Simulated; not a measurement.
Base system: LiTaO₃ (space group R3c, No. 161).

```
LiTaO3
1.0
    2.56785     1.48255     4.59824
   -2.56785     1.48255     4.59824
    0.00000    -2.96510     4.59824
Li Ta O
2 2 6
Cartesian
  0.00000   0.00000   9.72549
  0.00000   0.00000   2.82813
  0.00000   0.00000  13.62962
  0.00000   0.00000   6.73226
 -0.64048   1.43695   8.07755
  1.56467  -0.16381   8.07755
 -0.92420  -1.27314   8.07755
  1.00318   1.31875   5.77843
  0.64048  -1.52815   5.77843
 -1.64366   0.20941   5.77843
```

Cartesian axes are those of the cell as printed.

The values are results of r2SCAN, spin-orbit coupling left out, earlier PAW set, not measurements.

It is then changed as follows: uniaxial stress, 3 GPa compression along z; all other stress components relax to zero.

Q: How does this affect the strain response and energy relative to the base?

A: The strain response (xx, yy, zz) comes out as (+0.37, +0.37, −1.26) %; the energy grows by 1.3 meV/atom.

Stability under load was not tested beyond the relaxation.
